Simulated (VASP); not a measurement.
**La2O3: shear stress against shear**

La2O3 (a-type, P-3m1, 15.946 Å³/atom and stress up to 0.14 GPa in the relaxed cell, c along z) under an engineering shear γ in the xy plane. PBEsol in VASP (plane waves, PAW), 600 eV, 10×10×6 Γ-centred mesh, Gaussian smearing 0.05 eV; ions are relaxed, or left where forces stay under 0.02 eV/Å, within the symmetry of each cell. Stress is positive for a compressed cell.

Here s stands for strain and y for shear stress.

| strain (%) | shear stress (GPa) |
|---|---|
| 0.00 | 0.00 |
| 0.50 | -0.22 |
| 1.50 | -0.64 |
| 2.00 | -0.86 |
| 3.00 | ? |

Fit y of the 4 rows that show it with a straight line. Means: s 1.0000, y -0.430. About the means, the sum of products is -1.0700 and the sum of squares of s is 2.5000; the slope is their ratio. Least squares gives y = -0.002 - 0.4280·s. Residuals (row less fit): 0.002, -0.004, 0.004, -0.002; standard error 0.004 (degrees of freedom: 2). The slope gives the elastic constant C66 = 42.8 ± 0.3 GPa (± standard error of the fit, which holds the terms cut off).

**Question.** Predict the withheld y at s = 3.00 from the fit, and compare with the calculation.

**Answer.** y = -0.002 - 0.4280 × 3.0 = -1.286 GPa. The calculation gives -1.29 GPa, which the fit meets to the printed digits. The row lies outside the fitted rows, so this is an extrapolation. The scatter of the fitted rows lies at the last printed digit.

Rows are the converged runs of the series near zero and its far end, less any whose ions stayed unrelaxed beside relaxed ones; series whose fitted rows scatter by over a few per cent of the range, as at a crossing or softening among them, aren't shown in this form. Most that stay on the fit to the last digits aren't either.
